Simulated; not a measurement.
CaCl2 (P4₂/mnm, No. 136, 6 atoms in the cell; start mp-22904; a measured phase of this formula has another space group) was calculated with PBE0 (PAW).

Settings: plane-wave cutoff 500 eV, 4×4×6 k mesh (along the axes of the cell as run), gaussian smearing 0.02 eV, scalar-relativistic PAW data made under PBE.

Cell (relaxed with r²SCAN):

```
CaCl2
1.0
    6.40245     0.00000     0.00000
    0.00000     6.40245     0.00000
    0.00000     0.00000     4.16686
Ca Cl
2 4
Cartesian
  3.20123   3.20123   2.08343
  0.00000   0.00000   0.00000
  4.46291   4.46291   0.00000
  1.93955   1.93955   0.00000
  5.14077   1.26168   2.08343
  1.26168   5.14077   2.08343
```

Problem. Predict the band gap.

Solution. 
- band gap = 7.64 eV (on the SCF k mesh)

Note: cell and atoms aren't relaxed at this level (pressure 0.4 GPa).

The computed numbers hold no vibrational or temperature effects.

A start named mp-… is a Materials Project structure, which need not be a measured phase.
